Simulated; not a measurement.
The parent structure is SnSe2 in the 2H-MoS2 type structure (space group P6_3/mmc, No. 194; a hypothetical phase, not in the database extracts checked; layered, stacked along the Cartesian z axis).

```cif
data_Se4Sn2
_chemical_formula_sum 'Sn2 Se4'
_space_group_name_H-M_alt 'P 1'
_space_group_IT_number 1
_cell_length_a 3.83345
_cell_length_b 3.83345
_cell_length_c 11.50657
_cell_angle_alpha 90.000
_cell_angle_beta 90.000
_cell_angle_gamma 120.000
loop_
_space_group_symop_operation_xyz
  'x, y, z'
loop_
_atom_site_label
_atom_site_type_symbol
_atom_site_fract_x
_atom_site_fract_y
_atom_site_fract_z
_atom_site_occupancy
Sn1 Sn 0.33333 0.66667 0.25000 1
Sn2 Sn 0.66667 0.33333 0.75000 1
Se1 Se 0.33333 0.66667 0.59895 1
Se2 Se 0.66667 0.33333 0.09895 1
Se3 Se 0.66667 0.33333 0.40105 1
Se4 Se 0.33333 0.66667 0.90105 1
```

Calculations: PBE-D3(BJ), no spin-orbit coupling.

Before the change:

```
Quantity           Result
---------------  --------
Volume per atom  24.41 Å³
```

It is then changed as follows: the layers are restacked (one layer a cell, next layer shifted by a/√3 one way, start R3m; a/√3 is a third of the long diagonal of a hexagonal layer's cell, and shifts in brackets are in units of the in-plane vectors) and relaxed.

Starting cell:

```xyz
3
Lattice="-1.9167 -3.3199 0.0000 -3.8335 0.0000 0.0000 -1.9167 -1.1066 -5.7533" Properties=species:S:1:pos:R:3 pbc="T T T"
Se    -1.9167    -1.1066     0.0000
Sn    -5.7502    -3.3199    -4.0153
Se    -3.8335    -2.2132    -2.2772
```

What happens to the volume per atom?

The volume per atom falls by 0.155 Å³ (24.41 Å³ → 24.25 Å³).

What happens to the energy per atom relative to the base?

The energy per atom is nearly the same (to 0.01 eV per atom only: unlike meshes or grids).

Whether these cells are dynamically stable was not tested. All final runs are without spin polarisation.
